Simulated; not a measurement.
```xyz
94
Lattice="11.4969 0.0000 0.0000 -5.7484 9.9566 0.0000 0.0000 0.0000 28.7000" Properties=species:S:1:pos:R:3 pbc="T T T"
B      0.2962     1.4623    10.0059
B     -0.5491     3.8279     9.6627
B     -1.3715     6.1515     9.2068
B     -2.1588     8.5181     9.6627
B      2.7653     0.9615     9.5112
B      1.9493     3.3321     9.3642
B      1.1068     5.6931     9.2068
B      0.2647     8.0685     9.2068
B      5.1833     0.4993     9.0442
B      4.3836     2.8531     8.8196
B      3.5892     5.2181     9.0442
B      2.7079     7.5671     9.6627
B      7.6365     0.0221     9.3642
B      6.8342     2.3697     8.8196
B      6.0275     4.7337     8.8196
B      5.1984     7.0810     9.5112
B      4.3339     9.4819    10.0059
B      9.2816     1.9141     9.5112
B      8.4728     4.2392     9.0442
B      7.6594     6.6024     9.3642
B     -4.6301     8.9689    10.0059
N      1.4186     0.4824     9.7373
N      0.5995     2.8920     9.6005
N     -0.2579     5.2369     9.2394
N     -1.0842     7.5614     9.2394
N     -1.8872     9.9612     9.3582
N      3.0706     2.3941     9.2745
N      2.2240     4.7552     9.1874
N      1.3420     7.1148     9.2394
N      0.5183     9.5050     9.1874
N      5.4627     1.8900     8.6955
N      4.6538     4.2807     8.6955
N      3.8218     6.6103     9.3582
N      2.9441     9.0297     9.6005
N      7.8882     1.4622     9.2745
N      7.1287     3.7859     8.6955
N      6.2865     6.1003     9.2745
N      5.4569     8.4868     9.7373
N     10.3698     0.9874     9.7373
N     -1.9346     3.3416     9.3582
N     -2.7423     5.6529     9.1874
N     -3.5436     7.9913     9.6005
Hf     5.3842     8.2791    12.0569
Hf    10.2262     1.1542    12.0569
Hf    -2.1980     4.3785    11.6407
Hf    -3.0770     7.6066    11.9082
Hf     1.6349     0.5233    12.0569
Hf     0.6994     3.4885    11.9082
Hf     0.0000     6.6377    11.4060
Hf    -0.8576     9.6708    11.6407
Hf     4.0562     2.7482    11.8414
Hf     3.0555     5.8639    11.6407
Hf     2.3776     8.8180    11.9082
Hf     7.0887     2.1387    11.8414
Hf     6.1003     5.0697    11.8414
Hf     3.9634     9.4225    14.4797
Hf     8.8488     2.6517    14.2653
Hf     7.9070     5.6249    14.1966
Hf    -4.3934     8.6777    14.4797
Hf     0.4300     1.8129    14.4797
Hf    -0.5073     4.9340    14.2307
Hf    -1.2218     7.9289    14.2307
Hf     3.6205     0.9675    14.2653
Hf     2.6721     4.0352    14.1966
Hf     1.7291     7.0502    14.2307
Hf     6.6662     0.2965    14.1966
Hf     5.7484     3.3189    14.3038
Hf     4.7760     6.3374    14.2653
Hf     5.3062     8.1695    16.9581
Hf    10.1703     1.2765    16.9581
Hf    -2.2109     4.3400    16.8698
Hf    -3.0953     7.4036    16.9094
Hf     1.7687     0.5106    16.9581
Hf     0.8844     3.5742    16.9094
Hf     0.0000     6.6377    16.8681
Hf    -0.8844     9.7013    16.8698
Hf     3.9797     2.8083    16.8923
Hf     3.0953     5.8718    16.8698
Hf     2.2109     8.9354    16.9094
Hf     7.0750     2.0424    16.8923
Hf     6.1906     5.1059    16.8923
Hf     3.9797     9.4460    19.3115
Hf     8.8437     2.5530    19.2676
Hf     7.9594     5.6165    19.2431
Hf    -4.4219     8.6801    19.3115
Hf     0.4422     1.7871    19.3115
Hf    -0.4422     4.8506    19.2441
Hf    -1.3266     7.9142    19.2441
Hf     3.5375     1.0212    19.2676
Hf     2.6531     4.0847    19.2431
Hf     1.7687     7.1483    19.2441
Hf     6.6328     0.2553    19.2431
Hf     5.7484     3.3189    19.2537
Hf     4.8641     6.3824    19.2676
```

Computed with PBE+D3(BJ) (plane waves to 420 eV, PAW). Scalar-relativistic, without spin–orbit coupling. Its k-point mesh 4×4×1, Fermi–Dirac width 0.05 eV. A dipole correction is on.

**Question.** Name the layers and their stacking, and give its binding and band alignment.

**Answer.** Hf-slab (√13×√13) on hBN (√21×√21), twisted by 177.0° (the planes next to the gap being B/N below and Hf above; layers strained to one cell); the local minimum reached from a spacing of 2.1 Å, and another start can end elsewhere.
The step of the vacuum level across the stack (top less bottom) is +0.86 eV. The in-plane strain of Hf-slab against the same thin slab relaxed alone comes out as +1.2 %, the interaction energy of the frozen layers comes out as -95.5 meV/Å² and the interaction energy without the D3 term at this geometry is -55.3 meV/Å². The work functions of the lower and upper faces is 3.48 and 4.34 eV and the estimate of the barrier from a rigid shift of the sheet's edges is withheld, since binding this strong or this close can mix the sheet's bands with the metal's. The work function of the free Hf-slab face comes out as 4.29 eV and the electron barrier by the Schottky–Mott rule, from the layers frozen as in the stack is 2.75 eV.
